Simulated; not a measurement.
## By hand: formation energy of the neutral V_N + V_Ta in TaN (rock salt, Fm-3m)

Subject: the formation energy of the neutral V_N + V_Ta in TaN (rock salt, Fm-3m). Reaction: 31 TaN (rock salt) → cell A.

A: a supercell of 64 sites of TaN (rock salt, Fm-3m) with one empty N site amid 6 Ta sites; one empty Ta site amid 6 N sites; the closest two of these centres are 2.2 Å apart; atoms over 4.5 Å from these centres sit 0.15 Å off their sites on average, so the host itself has distorted; partly filled levels (a metallic host or states in the gap) with PBE; spin state with PBE: run without spin.

The program with PAW potentials; structures come from PBE relaxations, nuclei static, no net charge. The program runs with its PAW set soft_1. Other levels take these structures. The lattices are those relaxed with PBE, so at other levels the solids can be strained, which adds to the spread. Larger cells are relaxed from a start prepared with the learned potential CHGNet, on a coarser mesh till forces fall under 0.03 eV/Å, which some starts already meet. A dispersion term (D3(BJ), or D4 for r2SCAN) was computed beside these levels and is taken off wherever the name lacks it. Space groups of crystals are read within 0.01 Å. Spin-orbit coupling is left out. Both cells use a 3×3×3 k-mesh, which is not converged for this metal: with PBE, the primitive host cell on a 14×14×14 mesh gives −10318.912 eV per TaN, lower than the 64-site cell gives per TaN. Mesh and cell size may therefore move the formation energy by far more than 0.1 eV. The host distorts throughout a defect's cell, so the value holds the energy of that distortion too. Cell A has symmetry P4mm within 0.02 Å and got no random move, so less symmetric positions, which may lie lower, weren't tried. The ideal host is held by its symmetry; this phase can be unstable at 0 K, and cells of lower symmetry may take up part of its distortion.

Total energies of the cells in eV, at zero smearing width. They compare only within one column; the weights balance every element.

```json
[
 {"cell": "A: TaN:V_N + V_Ta", "atoms": "62", "weight": "+1", "PBE": "-319889.58770", "r2SCAN+D4": "-320300.73601"},
 {"cell": "TaN (rock salt)", "atoms": "64", "weight": "−31/32", "PBE": "-330204.15168", "r2SCAN+D4": "-330627.53213"}
]
```

PBE: (-319889.58770) − 31/32 × (-330204.15168) = -4.316 eV.

r2SCAN+D4: (-320300.73601) − 31/32 × (-330627.53213) = -5.314 eV.
